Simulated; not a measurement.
Start of a relaxation of (ZnTe)5/(CdSe)5 zinc blende (110) superlattice on GaSb (CdSe held in this type, which need not be the stable form) (the substrate's cell is 0.3 % off cubic on its mesh, so the two in-plane strains differ):

```yaml
crystal:
  lattice:
    - [4.39963, 0.00000, 0.00000]
    - [0.00000, 6.20110, 0.00000]
    - [0.00000, 0.00000, 21.84784]
  atoms:
    - { symbol: Zn, position: [0.00000, 0.00000, 0.00000] }
    - { symbol: Te, position: [0.50000, 0.25000, 0.00000] }
    - { symbol: Zn, position: [0.50000, 0.50000, 0.09959] }
    - { symbol: Te, position: [0.00000, 0.75000, 0.09959] }
    - { symbol: Zn, position: [0.00000, 0.00000, 0.19917] }
    - { symbol: Te, position: [0.50000, 0.25000, 0.19917] }
    - { symbol: Zn, position: [0.50000, 0.50000, 0.29876] }
    - { symbol: Te, position: [0.00000, 0.75000, 0.29876] }
    - { symbol: Zn, position: [0.00000, 0.00000, 0.39835] }
    - { symbol: Te, position: [0.50000, 0.25000, 0.39835] }
    - { symbol: Cd, position: [0.50000, 0.50000, 0.49835] }
    - { symbol: Se, position: [0.00000, 0.75000, 0.49835] }
    - { symbol: Cd, position: [0.00000, 0.00000, 0.59876] }
    - { symbol: Se, position: [0.50000, 0.25000, 0.59876] }
    - { symbol: Cd, position: [0.50000, 0.50000, 0.69917] }
    - { symbol: Se, position: [0.00000, 0.75000, 0.69917] }
    - { symbol: Cd, position: [0.00000, 0.00000, 0.79959] }
    - { symbol: Se, position: [0.50000, 0.25000, 0.79959] }
    - { symbol: Cd, position: [0.50000, 0.50000, 0.90000] }
    - { symbol: Se, position: [0.00000, 0.75000, 0.90000] }
```

These are PBE (plane waves to 420 eV, PAW) values and carry that method's errors. Spin–orbit coupling is left out. Its k-point mesh 6×4×1, Fermi–Dirac width 0.01 eV.

Held fixed: cell quantities a, b, angles; free forces relaxed under 0.02 eV/Å.

**Question.** What does it relax into, and how much energy is released?

**Answer.** The energy falls by 0.298 eV, and the end has space group Pmm2, which the start had and the run cannot lower.

```yaml
crystal:
  lattice:
    - [4.39963, 0.00000, 0.00000]
    - [0.00000, 6.20110, 0.00000]
    - [0.00000, 0.00000, 21.80504]
  atoms:
    - { symbol: Zn, position: [0.00000, 0.98216, 0.99794] }
    - { symbol: Te, position: [0.50000, 0.22922, 0.00093] }
    - { symbol: Zn, position: [0.50000, 0.48174, 0.09998] }
    - { symbol: Te, position: [0.00000, 0.73020, 0.09855] }
    - { symbol: Zn, position: [0.00000, 0.98060, 0.19917] }
    - { symbol: Te, position: [0.50000, 0.22930, 0.19917] }
    - { symbol: Zn, position: [0.50000, 0.48174, 0.29837] }
    - { symbol: Te, position: [0.00000, 0.73020, 0.29980] }
    - { symbol: Zn, position: [0.00000, 0.98216, 0.40041] }
    - { symbol: Te, position: [0.50000, 0.22922, 0.39741] }
    - { symbol: Cd, position: [0.50000, 0.51768, 0.49904] }
    - { symbol: Se, position: [0.00000, 0.76839, 0.49709] }
    - { symbol: Cd, position: [0.00000, 0.02061, 0.59811] }
    - { symbol: Se, position: [0.50000, 0.26879, 0.59955] }
    - { symbol: Cd, position: [0.50000, 0.52184, 0.69917] }
    - { symbol: Se, position: [0.00000, 0.77068, 0.69917] }
    - { symbol: Cd, position: [0.00000, 0.02061, 0.80024] }
    - { symbol: Se, position: [0.50000, 0.26879, 0.79880] }
    - { symbol: Cd, position: [0.50000, 0.51768, 0.89931] }
    - { symbol: Se, position: [0.00000, 0.76839, 0.90126] }
```
